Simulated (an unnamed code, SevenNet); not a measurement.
For LaOF (P4/nmm, No. 129, 6 atoms in the cell; start mp-7100), the machine-learned potential SevenNet-l3i5 (trained on PBE and PBE+U data) gives:

| Item | Result |
|---|---|
| lattice parameter a | 4.092 Å |
| lattice parameter c | 5.858 Å |

**Question.** What does r²SCAN (plane waves, PAW; the unnamed code) give for the same quantities?

**Answer.** 
- lattice constant a: 4.077 Å (drops by 0.4 %)
- lattice parameter c: 5.825 Å (falls by 0.6 %)

Changes are worked out from the printed values.

Unless a cell is named, each level is at its own relaxed cell (SevenNet-l3i5 16.35, r²SCAN 16.13 Å³/atom).

Caveats: the relaxation could not lower the start's symmetry, so the cell can be a saddle point above a distorted one (SevenNet-l3i5). The unnamed code's density-functional and Hartree–Fock values are scalar-relativistic unless marked +SOC, with PAW data made under PBE.

A start named mp-… is a Materials Project structure, which need not be a measured phase.
